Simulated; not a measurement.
# Response to strain in Ti2CS

The reference is Ti2CS (space group P6_3/mmc, No. 194).

```yaml
crystal:
  lattice:
    - [3.16555, 0.00000, 0.00000]
    - [-1.58277, 2.74145, 0.00000]
    - [0.00000, 0.00000, 11.14387]
  atoms:
    - { symbol: Ti, position: [0.33333, 0.66667, 0.40028] }
    - { symbol: Ti, position: [0.66667, 0.33333, 0.59972] }
    - { symbol: Ti, position: [0.66667, 0.33333, 0.90028] }
    - { symbol: Ti, position: [0.33333, 0.66667, 0.09972] }
    - { symbol: C, position: [0.00000, 0.00000, 0.50000] }
    - { symbol: C, position: [0.00000, 0.00000, 0.00000] }
    - { symbol: S, position: [0.66667, 0.33333, 0.25000] }
    - { symbol: S, position: [0.33333, 0.66667, 0.75000] }
```

Cartesian axes are those of the cell as printed.

Strains are applied to the cell and any free atomic positions relax; under stress the whole cell relaxes.

The values are results of an electronic-structure code, PBEsol, PAW, cutoff 420 eV, spin-orbit coupling left out, not measurements.

Notes on the quantities. energy relative to the base: free energy F.

```csv
variant,energy relative to the base,shortest interatomic distance,space group
base,0 meV/atom,2.139 Å,P6_3/mmc (No. 194)
uniaxial strain ε_xx = +0.46 %,+0.3 meV/atom,2.139 Å,Cmcm (No. 63)
uniaxial strain ε_yy = +5.04 %,+31 meV/atom,2.155 Å,Cmcm (No. 63)
"uniaxial stress, 0.5 GPa tension along z",0.0 meV/atom,2.139 Å,P6_3/mmc (No. 194)
```

Without a gap, meshes like the base's 17×17×5 leave anisotropic stresses uncertain by several tenths of a GPa, and small strain energies with them. Stability under load was not tested beyond the relaxation. The final runs are not spin-polarised.
